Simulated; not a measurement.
# epsilon TaN (0 0 1) on zinc-blende BN (1 1 1) (film strained to the substrate, started from cuts of the bulks and a machine-learned relaxation; slabs B28N28 and Ta11N9, which can lie off the formulas)

A periodic stack without vacuum, epsilon TaN (0 0 1) on zinc-blende BN (1 1 1) (film strained to the substrate, started from cuts of the bulks and a machine-learned relaxation; slabs B28N28 and Ta11N9, which can lie off the formulas): substrate slab B28N28, film Ta11N9, surface cells [[0, -2], [2, -2]] and [[-1, -1], [0, -1]], film strained by -1.9 and -1.9 %, outermost planes N/B and Ta/Ta as cut, which need not be the usual terminations and can put a slab off its formula.

The start was prepared with a machine-learned potential, and the result is one local minimum, with the in-plane cell held and forces under 0.04 eV/Å; the film can end far from its bulk form.

Calculation: PBE (plane waves to 420 eV, PAW). No spin–orbit coupling; the runs are not spin-polarised; PBE gaps are too small against experiment. Its k-point mesh 6×6×1, Fermi–Dirac width 0.05 eV.

```
Item                                                                                                                    Result
-------------------------------------------------------------------------------  ---------------------------------------------
interface area                                                                                                         22.8 Å²
period                                                                                                                 25.98 Å
heights between the nearest atoms of the two slabs at the two interfaces                                       1.71 and 0.20 Å
N–Ta contacts across the interfaces within 1.22 times the sum of covalent radii                                 7, mean 1.93 Å
B–Ta contacts across the interfaces within 1.22 times the sum of covalent radii                                 6, mean 2.37 Å
estimate of the barrier                                                          withheld, since the two interfaces are unlike
slope of the mean potential energy in the substrate                                                             +3.1 MV/cm × e
```

```xyz
76
Lattice="5.1261 0.0004 -0.0773 2.5634 4.4390 0.1087 -1.0602 1.6609 26.0664" Properties=species:S:1:pos:R:3 pbc="T T T"
B      4.7543     2.1088     2.1769
B      2.2336     2.0736     2.2138
B      6.0507     4.2908     2.4851
B      3.4648     4.2747     2.2688
B      4.7958     4.9633     4.4197
B      7.3591     4.9713     4.3813
B      3.5163     2.7483     4.3470
B      6.0841     2.7479     4.3267
B      2.2675     3.4190     6.4977
B      4.8304     3.4175     6.4578
B      0.9852     1.1984     6.4423
B      3.5469     1.1985     6.4029
B      4.8607     1.8680     8.4959
B      2.2980     1.8683     8.5397
B      6.1427     4.0889     8.5570
B      3.5821     4.0893     8.5968
B      4.8994     4.7629    10.7034
B      2.3302     4.7626    10.7293
B      3.6154     2.5350    10.6307
B      1.0398     2.5346    10.6710
B      2.3493     3.2063    12.6994
B      4.9115     3.2249    12.7408
B      1.0810     0.9768    12.7364
B      3.6748     0.9963    12.7459
B      5.4367     2.0167    14.7384
B      2.1977     2.0409    14.7373
B      6.4434     3.5354    14.7149
B      3.1527     3.6663    14.8136
N      6.0098     4.3846    -0.2846
N      3.3816     4.3427     0.7946
N      4.7782     2.2029     0.7021
N      2.2264     2.0602     0.7360
N      3.4927     2.8001     2.7954
N      6.0663     2.8144     2.7329
N      2.2160     0.5654     2.7170
N      4.7570     0.5845     2.6785
N      0.9612     1.2510     4.8612
N      3.5217     1.2503     4.8339
N      2.2442     3.4724     4.9279
N      4.8074     3.4686     4.8886
N      6.1192     4.1408     6.9858
N      3.5576     4.1417     7.0234
N      4.8376     1.9201     6.9263
N      2.2735     1.9210     6.9677
N      3.5896     2.5893     9.0611
N      1.0203     2.5887     9.1020
N      4.8727     4.8134     9.1259
N      2.3068     4.8126     9.1583
N      1.0579     1.0375    11.1555
N      3.6333     1.0494    11.1304
N      2.3332     3.2541    11.1696
N      4.8925     3.2661    11.1641
N      6.2149     3.9346    13.2238
N      3.5945     3.9113    13.3105
N      4.9872     1.7521    13.2494
N      2.3860     1.6916    13.2476
Ta     2.2738     1.8550    17.9317
Ta     4.8247     3.3531    16.5014
Ta     2.2725     4.8349    16.5878
N      1.2618     3.6071    18.0633
N      4.3061     1.8609    17.9095
N      3.8148     4.5394    18.0083
Ta     2.3149     1.7636    20.8321
Ta     4.8518     3.2916    19.4398
Ta     2.2947     4.7749    19.5272
N      1.3037     3.5137    20.9554
N      4.3376     1.7639    20.8498
N      3.8675     4.4508    20.9457
Ta     2.3587     1.6659    23.8296
Ta     4.9014     3.1986    22.4062
Ta     2.3323     4.6741    22.4905
N      1.3242     3.4582    23.9101
N      4.4279     1.6675    23.8002
N      3.8853     4.3144    23.8966
Ta     4.9451     3.0909    25.4835
Ta     2.3823     4.5719    25.5374
```
